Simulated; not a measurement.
Results of PBE-D4 (plane waves, PAW) for zinc-blende KBr (model structure).

Numerical settings: plane-wave cutoff 500 eV, 8×8×8 k mesh, gaussian smearing 0.02 eV, scalar-relativistic PAW data made under PBE.

Cell (relaxed at this level):

```yaml
crystal:
  lattice:
    - [0.00000, 3.67010, 3.67010]
    - [3.67010, 0.00000, 3.67010]
    - [3.67010, 3.67010, 0.00000]
  atoms:
    - { symbol: K, position: [0.00000, 0.00000, 0.00000] }
    - { symbol: Br, position: [0.25000, 0.25000, 0.25000] }
```

Estimate the band gap that the calculation returns.


band gap: 4.31 eV (on the SCF k mesh)

Note: the cell keeps the symmetry of its start, so it can be a saddle point.

Spin–orbit coupling is not included.

The computed numbers hold no vibrational or temperature effects.

Cost on a shared machine: about 14 core-seconds (a rough figure).

A model structure was made by putting elements into a prototype or built by hand; it is no filed structure, need not be a known phase, and can be a saddle point held by its symmetry.
